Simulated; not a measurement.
Start from Hf in the hcp (Mg type) structure (space group P6_3/mmc, No. 194; relaxed with 0.1 eV smearing).

```xyz
2
Lattice="3.2040 0.0000 0.0000 -1.6020 2.7747 0.0000 0.0000 0.0000 5.0726" Properties=species:S:1:pos:R:3 pbc="T T T"
Hf     1.6020     0.9249     3.8044
Hf     0.0000     1.8498     1.2681
```

Cartesian axes are those of the cell as printed.

Calculations: DFT with PBE, PAW potentials and a 420 eV plane-wave cutoff, scalar-relativistic without spin-orbit coupling.

Strains are applied to the cell and any free atomic positions relax.

One change was made to it. Results:

The shortest interatomic distance decreases by 0.037 Å to 3.102 Å; the energy increases by 2.9 meV/atom.

Which of these changes matches the shifts?
A. tensor shear ε_xz = +0.29 %
B. tensor shear ε_xz = +2.00 %
C. tensor shear ε_xz = +0.86 %
D. tensor shear ε_xz = +1.43 %
E. tensor shear ε_xz = +1.71 %

D, tensor shear ε_xz = +1.43 %. For comparison, the energy relative to the base in the other runs: tensor shear ε_xz = +2.00 % gives +5.6 meV/atom; tensor shear ε_xz = +0.29 % gives +0.1 meV/atom; tensor shear ε_xz = +0.86 % gives +1.0 meV/atom; tensor shear ε_xz = +1.71 % gives +4.1 meV/atom.

No phonon test of stability was made. All final runs are without spin polarisation.
